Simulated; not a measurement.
**rock-salt NbN (1 1 1) on 3C silicon carbide (1 1 1) (film strained to the substrate, faces as cut)**

A periodic stack without vacuum, rock-salt NbN (1 1 1) on 3C silicon carbide (1 1 1) (film strained to the substrate, faces as cut): substrate slab C6Si6, film N4Nb4, surface cells [[0, -1], [1, -1]] and [[1, 0], [0, 1]], film strained by -0.9 and -0.9 %, faces C/Si and N/Nb as cut (like faces can put a slab off its formula).

The start was prepared with a machine-learned potential, and the result is one local minimum, with the in-plane cell held and forces under 0.04 eV/Å; the film can end far from its bulk form. The SiC is cut through its double layers, not between them, so the Si at the N–Si interface has only two neighbours, one C and one N, nearly in line. This is a hypothetical termination, not a likely real interface.

Computed with PBE (plane waves to 420 eV, PAW). No spin–orbit coupling; the runs are not spin-polarised; PBE gaps are too small against experiment. Its k-point mesh 12×12×1, Fermi–Dirac width 0.05 eV.

```
Quantity                                                                                                                 Value
-------------------------------------------------------------------------------  ---------------------------------------------
interface area                                                                                                          8.3 Å²
period                                                                                                                 26.47 Å
gaps between the outermost planes at the two interfaces                                                        1.79 and 1.15 Å
C–Nb contacts across the interfaces within 1.22 times the sum of covalent radii                                 3, mean 2.13 Å
N–Si contacts across the interfaces within 1.22 times the sum of covalent radii                                 1, mean 1.79 Å
estimate of the barrier                                                          withheld, since the two interfaces are unlike
slope of the mean potential energy in the substrate                                                             -5.2 MV/cm × e
```

```yaml
crystal:
  lattice:
    - [3.09691, 0.00061, 0.03722]
    - [1.54855, 2.68224, -0.03654]
    - [1.22261, -0.34144, 26.50338]
  atoms:
    - { symbol: C, position: [0.05520, 0.35846, 0.02421] }
    - { symbol: C, position: [0.32495, 0.72396, 0.11873] }
    - { symbol: C, position: [0.59469, 0.08903, 0.21428] }
    - { symbol: C, position: [0.86442, 0.45412, 0.30979] }
    - { symbol: C, position: [0.13418, 0.81916, 0.40528] }
    - { symbol: C, position: [0.40418, 0.18403, 0.50028] }
    - { symbol: Si, position: [0.00758, 0.38264, 0.09462] }
    - { symbol: Si, position: [0.27737, 0.74770, 0.19013] }
    - { symbol: Si, position: [0.54712, 0.11278, 0.28564] }
    - { symbol: Si, position: [0.81688, 0.47783, 0.38115] }
    - { symbol: Si, position: [0.08655, 0.84287, 0.47675] }
    - { symbol: Si, position: [0.35629, 0.20785, 0.57243] }
    - { symbol: N, position: [0.31093, 0.23023, 0.64012] }
    - { symbol: N, position: [0.58233, 0.59434, 0.73353] }
    - { symbol: N, position: [0.85160, 0.95973, 0.83028] }
    - { symbol: N, position: [0.12159, 0.32488, 0.92561] }
    - { symbol: Nb, position: [0.94698, 0.91217, 0.68618] }
    - { symbol: Nb, position: [0.21741, 0.27671, 0.78132] }
    - { symbol: Nb, position: [0.48631, 0.64239, 0.87850] }
    - { symbol: Nb, position: [0.75128, 0.01003, 0.98063] }
```
